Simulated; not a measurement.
TiF4 adsorbed on different surfaces

These are PBE-D3(BJ) (plane waves to 420 eV, PAW) values and carry that method's errors. Energies are static, against the free molecule and the relaxed surface, one molecule a surface cell, each from one prepared geometry; negative means bound. Cells are small and meshes coarse, so shifts of a tenth of an eV are possible. Spin was allowed only where an open shell was expected (on metallic slabs mostly not); no spin-orbit coupling or Hubbard U.

```
surface                                            adsorption energy (eV)  of which D3 dispersion (eV)
-------------------------------------------------  ----------------------  ---------------------------
C(100)-2x1                                                          -0.34                        -0.33
alpha-Al2O3(0001), fully hydroxylated                               -1.07                        -0.49
C(111):H                                                            -0.27                        -0.27
C(100)-2x1:H                                                        -0.26                        -0.27
beta-cristobalite SiO2(100) with geminal silanols                   -0.92                        -0.37
beta-cristobalite SiO2(111) with single silanols                    -0.81                        -0.35
```

Task: By what factor does the residence time at 373 K on the strongest binder exceed that on the weakest, for equal prefactors?

Result: Residence times go as exp(-E_ads / kT) with kT = 0.0321 eV, so the ratio is exp((1.07 - 0.26) / 0.0321) = about 10^10.9, for alpha-Al2O3(0001), fully hydroxylated over C(100)-2x1:H.

Here TiF4 is the monomer, adsorbed intact: it binds through Ti to a surface O on the three oxides and forms no bond to the diamond surfaces. The cristobalite slab is an idealised model of a hydroxylated silica surface, not a relaxed bulk phase.
